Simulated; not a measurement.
Consider a periodic stack without vacuum, rock-salt ScAs (1 1 1) on zinc-blende InSb (0 0 1) (film strained to the substrate, started from cuts of the bulks and a machine-learned relaxation; slabs In12Sb12 and As15Sc15, both 1:1 as in the bulks): substrate slab In12Sb12, film As15Sc15, surface cells [[0, -1], [3, 1]] and [[1, -2], [3, -1]], film strained by -1.2 and +2.7 %, outermost planes Sb/In and As/Sc as cut, which need not be the usual terminations. Its start:

```
CELL_PARAMETERS angstrom
      6.63751     0.00000    -0.03439
      3.31875     9.95626    -0.00539
     -0.40374     1.41245    23.49349
ATOMIC_POSITIONS crystal
  In 0.03170 0.96678 0.24352
  In 0.36056 0.28922 0.24995
  In 0.68391 0.64470 0.25248
  In 0.48624 0.99471 0.08657
  In 0.79472 0.33256 0.12286
  In 0.22329 0.63307 0.11457
  In 0.11068 0.92357 0.51265
  In 0.33734 0.26380 0.55319
  In 0.72264 0.49945 0.55074
  In 0.56209 0.95182 0.39018
  In 0.88365 0.28103 0.39266
  In 0.22595 0.60450 0.39027
  Sb 0.65929 0.12315 0.17644
  Sb 0.01389 0.48154 0.18414
  Sb 0.36959 0.82046 0.17321
  Sb 0.07658 0.18177 0.03927
  Sb 0.44264 0.43371 0.03717
  Sb 0.88248 0.81538 0.04075
  Sb 0.73283 0.10500 0.46331
  Sb 0.05826 0.43869 0.46160
  Sb 0.43815 0.75161 0.45358
  Sb 0.19853 0.11709 0.32107
  Sb 0.54409 0.44921 0.31676
  Sb 0.88957 0.79191 0.31981
  As 0.59546 0.07466 0.62521
  As 0.99169 0.27888 0.61862
  As 0.40333 0.46731 0.61748
  As 0.80127 0.66789 0.62331
  As 0.20154 0.87404 0.62269
  As 0.15046 0.65139 0.75742
  As 0.54664 0.85275 0.75613
  As 0.94690 0.05402 0.75739
  As 0.34323 0.25603 0.75794
  As 0.74734 0.45094 0.75773
  As 0.69643 0.22950 0.89456
  As 0.09392 0.43635 0.89456
  As 0.49888 0.63225 0.89623
  As 0.89275 0.83393 0.88818
  As 0.29499 0.03428 0.89410
  Sc 0.87527 0.86079 0.68488
  Sc 0.27140 0.06514 0.68484
  Sc 0.66354 0.26152 0.68606
  Sc 0.06395 0.46832 0.68535
  Sc 0.47609 0.66230 0.68356
  Sc 0.42149 0.44437 0.82369
  Sc 0.81945 0.64201 0.82168
  Sc 0.22532 0.84220 0.82181
  Sc 0.61733 0.04483 0.82131
  Sc 0.02073 0.24335 0.82344
  Sc 0.96692 0.01566 0.95724
  Sc 0.36891 0.22971 0.95896
  Sc 0.78055 0.41234 0.95947
  Sc 0.15628 0.63337 0.95755
  Sc 0.56491 0.82802 0.95381
```

The start was prepared with a machine-learned potential, and the result is one local minimum, with the in-plane cell held and forces under 0.04 eV/Å; the film can end far from its bulk form.

Calculation: PBE (plane waves to 420 eV, PAW). No spin–orbit coupling; the runs are not spin-polarised. Its k-point mesh 4×3×1, Fermi–Dirac width 0.05 eV.

Predict the relaxed interface.


| Item | Result |
|---|---|
| interface area | 66.1 Å² |
| period | 23.20 Å |
| heights between the nearest atoms of the two slabs at the two interfaces | 1.30 and 1.93 Å |
| Sb–Sc contacts across the interfaces within 1.22 times the sum of covalent radii | 9, mean 3.03 Å |
| As–In contacts across the interfaces within 1.22 times the sum of covalent radii | 8, mean 2.75 Å |
| In–Sc contacts across the interfaces within 1.22 times the sum of covalent radii | 5, mean 3.58 Å |
| slope of the electrons' mean potential energy in the substrate, along +c (a thin slab between two unlike interfaces; bulk InSb has no gap at this level) | +6.2 MV/cm × e |
